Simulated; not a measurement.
Consider YN in the rock salt structure (space group Fm-3m, No. 225; a = 4.856 Å).

Structures relaxed with Kohn–Sham DFT with the PBEsol functional, run with PAW and 420 eV plane waves, scalar-relativistic without spin-orbit coupling.

Base:

Simulated powder pattern, Co Kα, λ = 1.79026 Å (kinematic, ideal powder, no thermal factors, no anomalous dispersion; the 14 strongest lines at most, above 2 %, up to 2θ = 90°):

```csv
2θ (°),I/Imax (%),hkl
37.24,100,(111)
43.27,92,(200)
62.85,59,(220)
75.37,44,(311)
79.37,20,(222)
```

The change: Rb replaces 75.0 % of the Y, ordered in a cell of 8 atoms (starting symmetry Pmmm) and fully relaxed.

Starting cell:

```yaml
crystal:
  lattice:
    - [0.00000, -2.84156, -2.84156]
    - [-5.68312, 0.00000, 0.00000]
    - [0.00000, 5.68312, -5.68312]
  atoms:
    - { symbol: N, position: [0.00000, 0.00000, 0.00000] }
    - { symbol: N, position: [0.50000, 0.50000, 0.75000] }
    - { symbol: N, position: [0.00000, 0.00000, 0.50000] }
    - { symbol: N, position: [0.50000, 0.50000, 0.25000] }
    - { symbol: Rb, position: [0.00000, 0.50000, 0.00000] }
    - { symbol: Rb, position: [0.50000, 0.00000, 0.75000] }
    - { symbol: Y, position: [0.00000, 0.50000, 0.50000] }
    - { symbol: Rb, position: [0.50000, 0.00000, 0.25000] }
```

After the change:

Simulated powder pattern, Co Kα, λ = 1.79026 Å (kinematic, ideal powder, no thermal factors, no anomalous dispersion; the 14 strongest lines at most, above 2 %, up to 2θ = 90°):

```
2θ (°)  I/Imax (%)    hkl
------  ----------  -----
31.76           67  (110)
32.10          100  (012)
32.50           86  (102)
44.94           25  (020)
46.13           23  (200)
47.12           19  (004)
56.55           37  (122)
57.31           38  (212)
57.95           31  (114)
66.37           15  (220)
67.15           13  (024)
68.06           12  (204)
77.99          9.2  (016)
85.33           14  (224)
```

The indices refer to each structure's own conventional cell; one index is shown for lines that coincide. The space group is now Pmmm (No. 47).

The magnetic state is the one reached from the starting moments; the real material's order can differ, and small cells can't hold many antiferromagnetic ones. Each cell is one ordered arrangement of few atoms, which overstates ordering effects compared with a random alloy. No phonon test of stability was made. Under x(Rb) = 0.75, 8 atoms, Pmmm the cell changed so far that it is another structure: half of the N atoms paired into N₂ units (N–N 1.21 Å), so it is no longer a rock salt nitride. This Rb-rich cell is hypothetical.
